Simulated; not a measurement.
## MgI2: response to strain

Base system: MgI2 in the CdI2 type structure (space group P-3m1, No. 164; layered, stacked along the Cartesian z axis).

```
CELL_PARAMETERS angstrom
      4.12435     0.00000     0.00000
     -2.06218     3.57179     0.00000
      0.00000     0.00000     6.83112
ATOMIC_POSITIONS crystal
  Mg 0.00000 0.00000 0.00000
  I  0.33333 0.66667 0.24552
  I  0.66667 0.33333 0.75448
```

Strains are applied to the cell and any free atomic positions relax.

All numbers come from PBE-D3(BJ) (PAW, without spin-orbit coupling).

Notes on the quantities. energy relative to the base: free energy F.

| isotropic strain (%) | energy relative to the base (meV/atom) |
|---|---|
| -3 | 18.7 |
| -2 | 7.9 |
| -1.5 | 4.4 |
| -1 | 1.9 |
| 0 | 0.0 |
| 0.5 | ? |
| 1.5 | 3.8 |
| 2.5 | 10.1 |
| 3 | 14.3 |

Task: Fit ΔE = Aε² + Bε³ (ε in %) to the rows shown and predict the withheld row.

Result: Least squares on the printed values gives A = 1.83 and B = -0.082 meV/atom (largest residual 0.1 meV/atom); this predicts 0.4 meV/atom, and the run gives 0.4 meV/atom, in agreement.

Stability against distortions was not tested.
